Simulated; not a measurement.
Terminations of the (111) surface of fcc Pd, measured from the surface 'clean 1x1'. Atoms come from or go to: Ag: fcc Ag, C: graphite, Cu: fcc Cu, F: ½ F2(g), Ir: fcc Ir, Mg: hcp Mg, Nb: bcc Nb, Pd: fcc Pd, Sn: beta tin, Ti: hcp Ti. ΔE is the energy of forming the row's surface from that one (negative: more stable at these reservoirs); the vacuum level's shift is aligned on the shared bottom. No zero-point or thermal terms. These are constructed structures in small cells; real faces may alloy, dewet or reconstruct in larger ones, and not all known structures of the face are among them. The clean slab has six Pd planes (about 11 Å), and added layers come on top of these; Fermi-Dirac smearing of 0.1 eV. Bottom of the slabs: a bare face, its two planes held. Relaxed from the named starts with such symmetry as they have, on meshes of like density; energies extrapolated to zero smearing; no spin-orbit coupling, no U. Spin-polarised runs, if any, are marked in brackets, and their order is one that fits the cell; the others ran without spin. A dash marks a value that is undefined for that row (no clear gap, or no work function of a gapped slab) or was not read reliably on its mesh.

Calculation: PBE (plane waves to 420 eV, PAW).

| surface | atoms added per 1x1 | ΔE per 1x1 (eV) | shift of the vacuum level (eV) | work function (eV) |
|---|---|---|---|---|
| (√3x√3)R30° layer of C, one a cell, on the site that continues the host's stacking | +0.333 C | (withheld) | 0.27 | 5.49 |
| a pseudomorphic layer of Mg in the other hollow | +1 Mg | (withheld) | -1.12 | 4.10 |
| one row in 4 of the top plane missing | -0.25 Pd | 0.16 | -0.28 | 4.94 |
| a pseudomorphic layer of Ir in the other hollow | +1 Ir | 0.68 | 0.48 | 5.69 |
| (√3x√3)R30° surface alloy, Ag on one Pd site of the top plane | +0.333 Ag, -0.333 Pd | (withheld) | -0.19 | 5.03 |
| (√3x√3)R30° layer of F, one a cell, on the site that continues the host's stacking | +0.333 F | -0.67 | 1.31 | 6.53 |
| a pseudomorphic layer of Cu in the other hollow | +1 Cu | 0.00 | -0.59 | 4.64 |
| a layer of Ir in place of the third plane | +1 Ir, -1 Pd | (withheld) | -0.09 | 5.15 |
| a pseudomorphic layer of Ti in the host's stacking | +1 Ti | -0.16 | -0.82 | 4.40 |
| a pseudomorphic layer of Nb in the other hollow | +1 Nb | 0.20 | -0.27 | 4.94 |
| a layer of Ir in place of the second plane | +1 Ir, -1 Pd | 0.27 | -0.26 | 4.97 |
| a layer of Sn in place of the third plane | -1 Pd, +1 Sn | 0.31 | 0.06 | 5.28 |

What belongs in the gaps?


- (√3x√3)R30° layer of C, one a cell, on the site that continues the host's stacking, ΔE per 1x1 (eV): 0.32
- a pseudomorphic layer of Mg in the other hollow, ΔE per 1x1 (eV): -0.62
- (√3x√3)R30° surface alloy, Ag on one Pd site of the top plane, ΔE per 1x1 (eV): -0.09
- a layer of Ir in place of the third plane, ΔE per 1x1 (eV): 0.17
